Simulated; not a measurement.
Surface energy of the (111) surface of fcc Cu in its 1x1 cell, outermost plane spacing 2.10 Å in the ideal cut, worked from total energies, which count from the potentials' own zero.

Calculation: PBE (plane waves to 420 eV, PAW).

Set-up: 2 atoms, 2.1 Å thick at the start (thin: gaps and levels are the slab's own); mesh 17x17x1; 0.1 eV smearing; dipole correction on; all atoms relaxed; symmetry of the start imposed; no spin, no spin-orbit, no U.

```json
[
 {"quantity": "slab, Cu2", "value": "-13249.4054 eV"},
 {"quantity": "bulk cell, Cu, on the slab's in-plane mesh", "value": "-6625.1732 eV"},
 {"quantity": "area of one face", "value": "5.706 Å²"}
]
```

**Question.** What surface energy follows, as the mean over the slab's two faces?

**Answer.** the slab holds N = 2 bulk cells, so E(slab) − N·E(bulk) = 0.941 eV. Divided by 2A = 11.41 Å² this is 82.5 meV/Å², and with 1 eV/Å² = 16.02 J/m², γ = 1.32 J/m².
